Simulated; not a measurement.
The parent structure is Si in the diamond structure (space group Fd-3m, No. 227; a = 5.470 Å).

The values are results of DFT with PBE, PAW potentials and a 420 eV plane-wave cutoff, without spin-orbit coupling, not measurements.

Before the change:

The band gap comes out as 0.61 eV, the hole mass comes out as 0.16, 0.27, 0.27 mₑ (at Γ) and the smallest direct gap is 2.55 eV.

Perturbation: every lattice vector is stretched by 1.50 %, atoms relaxed at fixed cell.

What does the calculation give for the band gap, hole mass, energy relative to the base and smallest direct gap after the change?

The band gap increases by 0.08 eV to 0.69 eV; the hole mass (degenerate bands, along [100]) changes from 0.16, 0.27, 0.27 mₑ (at Γ) to 0.14, 0.28, 0.28 mₑ (at Γ); the energy rises by 11 meV/atom; the smallest direct gap drops by 0.11 eV, from 2.55 eV to 2.44 eV.

The cells carry an imposed strain or load. Effective masses come from finite differences of ±0.01 Å⁻¹. No phonon test of stability was made.
